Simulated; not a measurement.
Take NaYS$_{2}$ (space group R-3m, No. 166; a = 3.9358 Å, c = 19.7562 Å (hexagonal axes); a model cell) as the base. Axes: x lies along a and z along c of the hexagonal cell.

Computed with PBEsol, no spin-orbit coupling.

Modification: uniaxial strain ε_zz = −1.36 %, all other strain components held at zero; the atoms relax in the strained cell.

Problem. Predict the stress tensor and what it implies for the stiffness.

Solution. Stress of the strained cell less that of the base (GPa, compression positive):
```
   0.37    0.00    0.00
   0.00    0.37    0.00
   0.00    0.00    0.96
```

Then −Δσ_ii/ε with ε = -0.0136 gives secant stiffness values (nonlinear terms included at this strain): C33 ≈ 71 GPa, C13 ≈ 27 GPa and C23 ≈ 27 GPa.

No phonon test of stability was made.
